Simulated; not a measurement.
The reference is GaN in the wurtzite structure (space group P6_3mc, No. 186).

```xyz
4
Lattice="3.1831 0.0000 0.0000 -1.5916 2.7567 0.0000 0.0000 0.0000 5.1836" Properties=species:S:1:pos:R:3 pbc="T T T"
Ga     1.5916     0.9189     0.0051
Ga     0.0000     1.8378     2.5969
N      1.5916     0.9189     3.2357
N      0.0000     1.8378     0.6439
```

The other end (x = 1) is AlN in the wurtzite structure (space group P6_3mc, No. 186): 10.40 Å³/atom, gap 4.88 eV.

Level of theory: r2SCAN/PAW, no spin-orbit coupling.

Before the change:

* **Band gap**: 2.35 eV

Now apply this change: a fraction x = 0.833 of the Ga sites is given to Al, ordered in a cell of 12 atoms (starting symmetry Cm) and fully relaxed.

Starting cell:

```xyz
12
Lattice="-3.1060 0.0000 0.0000 1.5530 -2.6899 -5.0581 0.0000 -5.3798 5.0581" Properties=species:S:1:pos:R:3 pbc="T T T"
Ga     0.0000    -7.1730     0.0050
Al    -1.5530    -4.4831     0.0050
Al     0.0000    -1.7933     0.0050
Al    -1.5530    -6.2764     2.5340
Al     0.0000    -3.5865     2.5340
Al     0.0000    -3.5865    -2.5240
N      0.0000    -1.7933    -1.9008
N     -1.5530    -4.4831     3.1573
N     -1.5530    -4.4831    -1.9008
N     -1.5530    -6.2764     0.6283
N      0.0000    -3.5865     0.6283
N     -1.5530    -0.8966     0.6283
```

Predict the new mean first-shell distances and band gap.

The mean first-shell distances amounts to Ga–N 1.939 Å (end compound: three bonds of 1.946 Å and one of 1.953 Å), Al–N 1.893 Å (end compound: three bonds of 1.888 Å and one of 1.900 Å); the band gap goes up by 1.99 eV (2.35 eV → 4.34 eV).

Each cell is one ordered arrangement of few atoms, which overstates ordering effects compared with a random alloy. Whether these cells are dynamically stable was not tested.
